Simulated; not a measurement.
## What biaxial strain +3.74 %, plane normal [001], relaxed out of plane does to AlAs

Start from AlAs in the zinc blende structure (space group F-43m, No. 216; a = 5.728 Å). Axes: x, y, z lie along the cube axes.

The change: tensile biaxial strain of 3.74 % in the plane normal to [001], as in epitaxy on a mismatched substrate; the out-of-plane cell vector and the atoms relax.

The values are results of PBE, spin-orbit coupling left out, earlier PAW set, not measurements. Γ-centred 10×10×10 mesh, Fermi–Dirac width 0.05 eV.

The volume per atom increases by 0.864 Å³ to 24.36 Å³ and the space group goes from F-43m (No. 216) to I-4m2 (No. 119). The energy goes up by 20 meV/atom and the band gap decreases by 0.35 eV, from 1.50 eV to 1.15 eV. The gap character comes out as indirect, Γ → M and the smallest direct gap falls by 0.53 eV to 1.25 eV. The electron mass goes from 0.90 mₑ along k, 0.24 mₑ across (at X) to 1.6 mₑ along k, 0.28 mₑ across (at X) and the hole mass amounts to 0.086 mₑ out of plane, 0.47 mₑ in plane (at Γ). The valence-band top at Γ (three highest levels, from the VBM) changes from 0.00, 0.00, 0.00 eV to 0.00, -0.31, -0.31 eV and the out-of-plane strain is -3.66 %. The ratio −ε⊥/ε∥ amounts to 0.98 and the mean in-plane stress (compression positive) is -3.5 GPa.

Final structure (turned so that z lies along the plane normal):

```xyz
2
Lattice="4.2019 0.0000 0.0000 0.0000 4.2019 0.0000 2.1009 -2.1009 2.7592" Properties=species:S:1:pos:R:3 pbc="T T T"
As     2.1009     0.0000     1.3796
Al     0.0000     0.0000     0.0000
```

Cost of the whole job for the changed cell (relaxation, final SCF and bands): around 30 core-seconds (rough).

Effective masses come from finite differences of ±0.01 Å⁻¹. Along k means along the line from Γ to the band edge. Stability against distortions was not tested. Labels are those of the standard path for the cell's own space group.
